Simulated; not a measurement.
```
CELL_PARAMETERS angstrom
      0.00000     5.51485     5.51485
      5.51485     0.00000     5.51485
      5.51485     5.51485     0.00000
ATOMIC_POSITIONS crystal
  Zn 0.99888 0.99888 0.00112
  Hg 0.00000 0.00000 0.50000
  Zn 0.99888 0.50112 0.00112
  Zn 0.99888 0.50112 0.49888
  Zn 0.50112 0.99888 0.00112
  Zn 0.50112 0.99888 0.49888
  Zn 0.50000 0.50000 0.00000
  Zn 0.50112 0.50112 0.49888
  S  0.13199 0.13199 0.10404
  S  0.13199 0.13199 0.63199
  S  0.12465 0.62512 0.12512
  S  0.13199 0.60404 0.63199
  S  0.62512 0.12465 0.12512
  S  0.60404 0.13199 0.63199
  S  0.62512 0.62512 0.12512
  S  0.62512 0.62512 0.62465
```

The mixing enthalpy is taken against the end members in the zinc blende type (which need not be the stable form of HgS), relaxed in the same cell and mesh.

Levels used, each named beside its values: PBE (plane waves to 420 eV, PAW); HSE06 (plane waves to 420 eV, PAW). Geometries and values that name no level are of the first. Spin–orbit coupling is left out; with elements this heavy it can move edges by tenths of an eV. Its k-point mesh 4×4×4, Fermi–Dirac width 0.01 eV. HSE06 ran on meshes of its own (3×3×3); its edges and gaps are taken over the mesh and over extra points off it, mostly where PBE has its edges.

Question: Give the composition and order of this alloy cell, and its volume, bond lengths, mixing enthalpy and gap.

Answer: A 16-atom cell of (Zn,Hg)S started in the zinc blende structure, site fractions Zn 0.875, Hg 0.125, short-range order -0.14 among the nearest mixed sites of the first mixed sublattice (0 is random, a negative value favours unlike neighbours), space group F-43m at the end, an ordered arrangement that its symmetry holds.
* **volume per atom**: 20.97 Å³
* **S–Zn bonds (within 1.22 times the sum of covalent radii)**: 2.371 Å on average, from 2.355 to 2.390 (28)
* **Hg–S bonds (within 1.22 times the sum of covalent radii)**: 2.521 Å on average, from 2.521 to 2.521 (4)
* **mixing enthalpy per site of the mixed sublattice**: 30 meV
* **departure of the mean lattice parameter from Vegard's line**: under 0.15 %, inside the noise of the relaxations
* **PBE gap over the mesh and listed points off it**: 1.50 eV
* **HSE06 gap (3×3×3 mesh)**: 2.62 eV
